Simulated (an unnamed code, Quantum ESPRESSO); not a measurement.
# One structure in several programs: YbSi₂Pt₂ (I4/mmm, 5 atoms in the cell)

Self-consistent single point.

```
Yb(SiPt)2
1.0
   -2.11565     2.11565     4.90413
    2.11565    -2.11565     4.90413
    2.11565     2.11565    -4.90413
Yb Si Pt
1 2 2
Cartesian
  0.00000   0.00000   0.00000
  0.00000   0.00000   6.09858
  0.00000   0.00000   3.70968
  0.00000   2.11565   2.45207
  2.11565   0.00000   2.45207
```

Shared settings, as the unnamed code writes them: kpoints.mp_grid.grid = 6 6 6; scf.occupations.method = fermi_dirac; scf.occupations.width = 0.0073 Ry. Potentials and cutoffs stand in the table.

| code | model | pressure (GPa) | largest force (eV/Å) | cutoff |
|---|---|---|---|---|
| unnamed code | LDA (PW92), PAW files made with PBE | -8.68 | 0.261 | default |
| Quantum ESPRESSO | LDA (PZ), SSSP 1.1.2 efficiency (PBE) pseudopotentials | -8.27 | 0.213 | 50 Ry |

On the unnamed code's run: spin-orbit coupling is off. Spin polarisation is off.

The spread over the programs that give each value: pressure within 0.41 GPa; largest force within 0.048 eV/Å.

The unnamed code's pressure is given at a fixed set of plane waves, as the other plane-wave codes print theirs; with its correction for the finite basis it is -8.64 GPa. The same LDA comes in different parametrisations, which differ slightly.

On the base mesh (8 8 8) the same programs gave: the unnamed code pressure -8.68 GPa, largest force 0.200 eV/Å; Quantum ESPRESSO pressure -8.24 GPa, largest force 0.153 eV/Å. The forces in the table are thus not converged with the k-mesh: the change of mesh moves them by more than the two programs differ.

The starting cell comes from a database of computed structures (which also holds hypothetical and non-ambient phases and stackings), without a prior relaxation at this level.

Left out of this page: Elk (not drawn, or without a comparable value).

Keys are those of the unnamed code.
